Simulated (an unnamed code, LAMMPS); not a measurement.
Crystalline Si, 1000 atoms, one frame of classical dynamics at 1000 K, cell scaled from the potential's lattice parameter to the PBE one and held. Cell 27.35 × 27.35 × 27.35 Å, Si1000, 1000 atoms. Prepared with LAMMPS with modified Tersoff potential of Kumagai et al. (Si.tersoff.mod): 30 ps at 1000 K at fixed volume, last frame. The 60 atoms nearest one atom, with forces from PBE, support functions at accuracy medium on the grid of 420 eV (unnamed code) on the whole cell:

| x (Å) | y | z | Fx (eV/Å) | Fy | Fz |
|---|---|---|---|---|---|
| 0.000 | 0.000 | 0.000 | 0.27 | -0.25 | -1.49 |
| -1.587 | 1.059 | 1.213 | 0.55 | 0.96 | 0.93 |
| 1.331 | -1.379 | 1.258 | -0.07 | 0.74 | 0.94 |
| -1.384 | -1.428 | -1.351 | -0.55 | 0.62 | 0.26 |
| 1.566 | 1.337 | -1.401 | -1.13 | 0.38 | 0.38 |
| -0.190 | 2.588 | 2.441 | -0.30 | -0.01 | 1.57 |
| 2.595 | -2.487 | -0.185 | 1.83 | -0.99 | -0.26 |
| 2.653 | 0.065 | 2.551 | 0.40 | -0.17 | 0.94 |
| -2.648 | 2.633 | -0.022 | -0.21 | 0.65 | -1.16 |
| 0.061 | -2.748 | 2.592 | -1.06 | -0.56 | -0.34 |
| -0.132 | -2.652 | -2.825 | 1.22 | -1.23 | 0.09 |
| -2.839 | 0.003 | -2.657 | 1.16 | -0.93 | -0.36 |
| 0.238 | 2.516 | -3.022 | -1.04 | -0.19 | 1.52 |
| -2.928 | -0.229 | 2.626 | 1.45 | 0.96 | 1.03 |
| 2.754 | 0.064 | -2.885 | 2.02 | -0.13 | 0.05 |
| -2.794 | -2.864 | -0.003 | 0.02 | 1.39 | -0.61 |
| 2.871 | 2.808 | -0.006 | -2.03 | 0.03 | -0.62 |
| -1.250 | -1.335 | 3.887 | -1.77 | -1.44 | -0.16 |
| 1.136 | 1.371 | 3.991 | 1.25 | -0.34 | 0.58 |
| -1.276 | 3.833 | -1.672 | -0.38 | -0.20 | 0.46 |
| 1.350 | 3.955 | 1.394 | -0.15 | -0.03 | -1.19 |
| -4.064 | 1.212 | -1.210 | -0.58 | 1.04 | -0.04 |
| 4.060 | 1.383 | 1.156 | 1.12 | -1.19 | 1.61 |
| -1.339 | -4.141 | 1.149 | 1.56 | 0.67 | 0.58 |
| -1.438 | 1.252 | -4.111 | -0.28 | 0.85 | 1.88 |
| 1.431 | -1.388 | -4.090 | -1.03 | -0.04 | -0.38 |
| 1.516 | -4.023 | -1.506 | -2.50 | 1.17 | 0.68 |
| 4.246 | -1.309 | -1.381 | -1.38 | 0.44 | -1.06 |
| -4.215 | -1.478 | 1.320 | -0.48 | -0.98 | -0.94 |
| -0.002 | 5.103 | -0.187 | 0.59 | 1.53 | -0.18 |
| -0.163 | -0.063 | -5.263 | 2.33 | -1.24 | -2.61 |
| -0.010 | -0.251 | 5.374 | -0.30 | 2.42 | 0.67 |
| 0.172 | -5.432 | -0.148 | -0.22 | 0.05 | 0.55 |
| -5.555 | -0.070 | -0.008 | 0.81 | -0.24 | 0.07 |
| 5.556 | -0.002 | -0.020 | -0.38 | -0.14 | 0.50 |
| 4.048 | -3.838 | 1.211 | -1.05 | 0.40 | 0.80 |
| -3.975 | 1.276 | 4.077 | -1.15 | 0.04 | -0.93 |
| -1.431 | 4.097 | 3.931 | 0.36 | -0.73 | 0.57 |
| -3.987 | 4.137 | 1.203 | -0.48 | -0.92 | -0.17 |
| 3.894 | 4.153 | -1.463 | 1.52 | 1.49 | -0.57 |
| 1.156 | -4.280 | 3.931 | 1.60 | 0.81 | -0.43 |
| 4.175 | -1.333 | 4.013 | -1.52 | 0.14 | -0.39 |
| -4.122 | -1.352 | -4.074 | -0.69 | 0.85 | 0.63 |
| -4.142 | -4.104 | -1.388 | -0.42 | 0.57 | -0.46 |
| -1.509 | -4.059 | -4.186 | 0.83 | 0.11 | 1.09 |
| 1.324 | 3.982 | -4.350 | 1.07 | 0.46 | -1.02 |
| 4.223 | 1.461 | -4.434 | 0.37 | -1.16 | 1.34 |
| -2.685 | -5.244 | 2.579 | -0.83 | -1.49 | 1.03 |
| 2.655 | -2.856 | 5.138 | 0.03 | 0.59 | 1.24 |
| -2.524 | 5.458 | 2.352 | 0.01 | 0.86 | 1.06 |
| -2.738 | 2.709 | -5.220 | -0.43 | -0.69 | -2.03 |
| 2.717 | -5.346 | 2.496 | 0.35 | 0.03 | 1.17 |
| -5.287 | 2.699 | 2.677 | 0.09 | 0.24 | -0.20 |
| 2.805 | -5.195 | -2.805 | 0.72 | -1.84 | -1.64 |
| 2.670 | 5.420 | 2.554 | 1.30 | -0.03 | 1.46 |
| -2.776 | -2.593 | -5.353 | -0.69 | -1.68 | -0.97 |
| -2.676 | -2.710 | 5.346 | 0.20 | -0.19 | -0.29 |
| -5.508 | 2.491 | -2.560 | 0.23 | 1.04 | -0.19 |
| 5.426 | 2.587 | 2.688 | -0.20 | 0.37 | 0.37 |
| -2.776 | 5.281 | -2.814 | -0.16 | 0.25 | -0.84 |
